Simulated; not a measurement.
## LiAlO2 (R-3m, No. 166; structure not from a measured cell)

These are r²SCAN (PAW) values and carry that method's errors.

Numerical settings: plane-wave cutoff 500 eV, 16×16×16 k mesh, Fermi–Dirac smearing 0.05 eV, scalar-relativistic PAW data made under PBE.

Cell: relaxed at this level.

| Item | Result |
|---|---|
| volume per atom | 7.99 Å³/atom |
| lattice constant a | 2.797 Å |
| lattice parameter c | 14.162 Å |
| band gap | 7.48 eV (on the SCF k mesh) |

Note: the relaxation could not lower the start's symmetry, so the cell can be a saddle point above a distorted one.

Computed values are for the static lattice.

The program is an electronic-structure code.
